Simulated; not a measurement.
Start of a relaxation of tetragonal HfO2 with Ce, 48 sites, prepared with a machine-learned potential:

```
CELL_PARAMETERS angstrom
      7.20873     7.20873     0.00000
     -7.20873     7.20873     0.00000
      0.00000     0.00000     5.26406
ATOMIC_POSITIONS crystal
  Ce 0.25000 0.50000 0.50000
  Hf 0.50176 0.75176 0.50171
  Hf 0.25000 0.00000 0.50000
  Hf 0.50176 0.24824 0.49829
  Hf 0.75000 0.50000 0.50000
  Hf 0.99824 0.75176 0.49829
  Hf 0.75000 0.00000 0.50000
  Hf 0.99824 0.24824 0.50171
  Hf 0.99763 0.50000 0.00000
  Hf 0.25000 0.75237 0.00000
  Hf 0.00000 0.00000 0.00000
  Hf 0.25000 0.24763 0.00000
  Hf 0.50237 0.50000 0.00000
  Hf 0.75000 0.75000 0.00000
  Hf 0.50000 0.00000 0.00000
  Hf 0.75000 0.25000 0.00000
  O  0.11637 0.36637 0.28815
  O  0.38363 0.63363 0.28815
  O  0.12547 0.87276 0.31081
  O  0.37453 0.12724 0.31081
  O  0.62276 0.37547 0.31081
  O  0.87724 0.62453 0.31081
  O  0.62517 0.87517 0.30741
  O  0.87483 0.12483 0.30741
  O  0.12397 0.37397 0.80655
  O  0.37603 0.62602 0.80655
  O  0.12796 0.88099 0.81015
  O  0.37204 0.11901 0.81015
  O  0.63099 0.37796 0.81015
  O  0.86901 0.62204 0.81015
  O  0.62456 0.87456 0.80808
  O  0.87544 0.12544 0.80808
  O  0.12397 0.62603 0.19345
  O  0.37204 0.88099 0.18985
  O  0.12796 0.11901 0.18985
  O  0.37603 0.37398 0.19345
  O  0.63099 0.62204 0.18985
  O  0.87544 0.87456 0.19192
  O  0.62456 0.12544 0.19192
  O  0.86901 0.37796 0.18985
  O  0.11637 0.63363 0.71185
  O  0.37453 0.87276 0.68919
  O  0.12547 0.12724 0.68919
  O  0.38363 0.36637 0.71185
  O  0.62276 0.62453 0.68919
  O  0.87483 0.87517 0.69258
  O  0.62517 0.12483 0.69258
  O  0.87724 0.37547 0.68919
```

Method: PBE (plane waves to 420 eV, PAW). Spin–orbit coupling is left out; the runs are not spin-polarised; cerium has no Hubbard term. Its k-point mesh 2×2×4, Fermi–Dirac width 0.01 eV.

Held fixed: nothing of the cell; free forces relaxed under 0.03 eV/Å.

What does it relax into, and how much energy is released?

The energy falls by 0.096 eV, and the end has space group P-42m, which the start had and the run cannot lower.

```
CELL_PARAMETERS angstrom
      7.24217     7.24217     0.00000
     -7.24217     7.24217     0.00000
      0.00000     0.00000     5.27873
ATOMIC_POSITIONS crystal
  Ce 0.25000 0.50000 0.50000
  Hf 0.50162 0.75162 0.50158
  Hf 0.25000 0.00000 0.50000
  Hf 0.50162 0.24838 0.49842
  Hf 0.75000 0.50000 0.50000
  Hf 0.99838 0.75162 0.49842
  Hf 0.75000 0.00000 0.50000
  Hf 0.99838 0.24838 0.50158
  Hf 0.99735 0.50000 0.00000
  Hf 0.25000 0.75265 0.00000
  Hf 0.00010 0.00000 0.00000
  Hf 0.25000 0.24735 0.00000
  Hf 0.50265 0.50000 0.00000
  Hf 0.75000 0.74990 0.00000
  Hf 0.49990 0.00000 0.00000
  Hf 0.75000 0.25010 0.00000
  O  0.11628 0.36628 0.28652
  O  0.38372 0.63372 0.28652
  O  0.12529 0.87180 0.30864
  O  0.37471 0.12820 0.30864
  O  0.62180 0.37529 0.30864
  O  0.87820 0.62471 0.30864
  O  0.62493 0.87493 0.30699
  O  0.87507 0.12507 0.30699
  O  0.12464 0.37464 0.80418
  O  0.37536 0.62536 0.80418
  O  0.12851 0.88205 0.80794
  O  0.37149 0.11795 0.80794
  O  0.63205 0.37851 0.80794
  O  0.86795 0.62149 0.80794
  O  0.62553 0.87553 0.80740
  O  0.87447 0.12447 0.80740
  O  0.12464 0.62536 0.19582
  O  0.37149 0.88205 0.19206
  O  0.12851 0.11795 0.19206
  O  0.37536 0.37464 0.19582
  O  0.63205 0.62149 0.19206
  O  0.87447 0.87553 0.19260
  O  0.62553 0.12447 0.19260
  O  0.86795 0.37851 0.19206
  O  0.11628 0.63372 0.71348
  O  0.37471 0.87180 0.69136
  O  0.12529 0.12820 0.69136
  O  0.38372 0.36628 0.71348
  O  0.62180 0.62471 0.69136
  O  0.87507 0.87493 0.69301
  O  0.62493 0.12507 0.69301
  O  0.87820 0.37529 0.69136
```
